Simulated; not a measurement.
Functionals compared on a constructed model of the (0001) surface of hcp Co, ferromagnetic, a pseudomorphic layer of Ni in the host's stacking (bottom of the slab: a bare face, its two planes held), in the program (plane waves, PAW). The structure was relaxed with PBE; the other rows are single points on it. Cutoff 420 eV.

Slab: 7 atoms, 12.3 Å thick at the start with caps and adatoms (thin: gaps and levels are the slab's own); k 17x17x1, smearing 0.1 eV, dipole-corrected; 2 atoms held, the rest relaxed; symmetry of the start imposed; spin-polarised, ending with about 10.7 μB a cell; orders that need a larger cell were not tried, no spin-orbit, no U. In PBE it is, or lies within 0.01 eV a 1x1 cell of, the lowest of the 2 structures of its composition computed so far; subsurface sites and larger cells were not tried. These notes are the PBE run's.

```tsv
functional	work function of the top face (eV)	magnetic moment of the cell (μB)	rough cost of the single point
PBE	4.90	10.70	–
RPBE	___	10.76	roughly 100 core-seconds
```

### Question
Complete the blanks.

### Answer

- RPBE, work function of the top face (eV): 4.71

The program is a code for electronic structure.
